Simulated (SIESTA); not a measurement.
## Several settings converged on the (100) slab of InN (cut from a parent of space group no. 186; 8 atoms in the cell)

```xyz
8
Lattice="3.5223 0.0000 0.0000 0.0000 5.6715 0.0000 0.0000 0.0000 18.0672" Properties=species:S:1:pos:R:3 pbc="T T T"
In     0.8806     0.0000     7.0000
In     2.6417     2.8357     8.0168
N      0.8806     2.1495     7.0000
N      2.6417     4.9852     8.0168
In     2.6417     0.0000    10.0504
In     0.8806     2.8357    11.0672
N      2.6417     2.1495    10.0504
N      0.8806     4.9852    11.0672
```

Base method: GGA PBE, numerical atomic orbitals DZP, PseudoDojo PBE standard norm-conserving potentials (rewritten from UPF to PSML) (SIESTA 5.4.2).

Base settings: XC.functional = GGA; XC.authors = PBE; potentials = PseudoDojo PBE standard; PAO.BasisSize = DZP; PAO.EnergyShift = 0.01 Ry; MeshCutoff = 350 Ry; kgrid.MonkhorstPack = 3 2 1; OccupationFunction = FD; ElectronicTemperature = 580.23 K; MaxSCFIterations = 150.

Core times come from one kind of shared machine, to one figure; runs under 30 s give none.

**The vacuum**

The mesh stays at the base's, so the ladder's end is converged at best in this setting alone.

Only quantities that move along the ladder and can be compared are tabulated; forces are left out, as grid noise moves with the cell; the gap is left out on so coarse a mesh.

| vacuum between outermost atoms (Å) | free energy less the last step's (meV/atom) |
|---|---|
| 3.0 | -186.82 |
| 4.0 | -43.29 |
| 5.0 | -14.12 |
| 6.0 | -2.74 |
| 7.0 | -0.42 |
| 8.0 | -0.13 |
| 10.0 | -0.01 |
| 12.0 | 0.08 |
| 14.0 | 0.08 |
| 17.0 | 0.01 |
| 20.0 | 0.07 |
| 25.0 | 0.13 |
| 30.0 | 0.00 |

Smallest vacuum between outermost atoms (Å) that holds the free energy within 2 meV/atom of the last step, with all finer ones: 7.0; the step before is off by 2.7 meV/atom.

**The k-point mesh**

Only quantities that move along the ladder and can be compared are tabulated.

```csv
kgrid.MonkhorstPack,free energy less the last step's (meV/atom),largest difference of a force vector from the last step's (eV/Å)
2 1 1,-25.51,0.691
2 2 1,96.92,0.346
3 2 1,18.35,0.112
4 3 1,4.42,0.028
5 3 1,1.59,0.010
6 4 1,0.45,0.005
7 4 1,0.13,0.004
8 5 1,0.06,0.002
9 6 1,0.04,0.001
11 7 1,0.01,0.000
13 8 1,0.00,0.000
15 9 1,0.00,0.000
18 11 1,0.00,0.000
```

Coarsest kgrid.MonkhorstPack that holds the forces within 0.02 eV/Å of the last step, with all finer ones: 5 3 1; the step before is off by 0.028 eV/Å.

Coarsest kgrid.MonkhorstPack that holds the free energy within 0.5 meV/atom of the last step, with all finer ones: 6 4 1; the step before is off by 1.6 meV/atom.

**The cutoff of the real-space grid**

The mesh stays at the base's, so the ladder's end is converged at best in this setting alone.

Only quantities that move along the ladder and can be compared are tabulated; the gap is left out on so coarse a mesh.

```csv
MeshCutoff,free energy less the last step's (meV/atom),core time / last (rough)
175 Ry (176 Ry used),-4.85,0.2
210 Ry (215 Ry used),-3.11,–
245 Ry (251 Ry used),-1.85,0.4
298 Ry (309 Ry used),-1.03,0.4
350 Ry (352 Ry used),-0.69,0.5
420 Ry (445 Ry used),-0.29,0.6
525 Ry (529 Ry used),-0.15,0.6
700 Ry (702 Ry used),0.00,1
```

Coarsest MeshCutoff that holds the free energy within 2 meV/atom of the last step, with all finer ones: 245 Ry (251 Ry used), at about 0.4 of the last step's time; the step before is off by 3.1 meV/atom.

On the base run: the starting cell has typed, rounded lattice constants, without a prior relaxation at this level. The slab is cut from that crystal, and its faces are unrelaxed. Its lattice was rescaled by up to half a per cent. Spin polarisation is off, though cut faces can carry moments; a gap of a slab can lie between surface states. Values carry the incompleteness of an atom-centred basis. In the base run, forces exceed 1 eV/Å.

Left out of this page: 1 run of the series outside the window shown, repeating another row's setting, or not comparable.
